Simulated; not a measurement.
Reference: PbSe (Fm-3m), PBEsol with spin-orbit coupling, rigid bands (plane waves, PAW); axes and stresses refer to this cell.

```
CELL_PARAMETERS angstrom
      0.00000     3.05078     3.05078
      3.05078     0.00000     3.05078
      3.05078     3.05078     0.00000
ATOMIC_POSITIONS crystal
  Pb 0.00000 0.00000 0.00000
  Se 0.50000 0.50000 0.50000
```

- band gap = 0.30 eV
- Seebeck coefficient, n-type 1e19 cm⁻³ = -270 μV/K
- electron conductivity mass = 0.25 mₑ

Q: Change: biaxial stress xx = yy = 2 GPa (compression positive). What happens to band gap, Seebeck coefficient, n-type 1e19 cm⁻³, electron conductivity mass?

A: band gap grows to 0.36 eV; Seebeck coefficient, n-type 1e19 cm⁻³ rises in size to -313 μV/K; electron conductivity mass goes up to 0.29 mₑ. The growing gap is a failure of this level: PBEsol with spin-orbit coupling puts the band edges at L in inverted order, while the measured gap of rock-salt PbSe shrinks under pressure. The changes in Seebeck coefficient and mass rest on the same inverted bands.

Masses are for dilute carriers at 300 K, harmonic means over directions unless an axis is named. Seebeck coefficients are for the stated density at 300 K, with one relaxation time for all states and whether or not that doping can be reached. Stresses and pressures are the targets of the relaxation.  The structure type is held under load, also where the real crystal would transform.
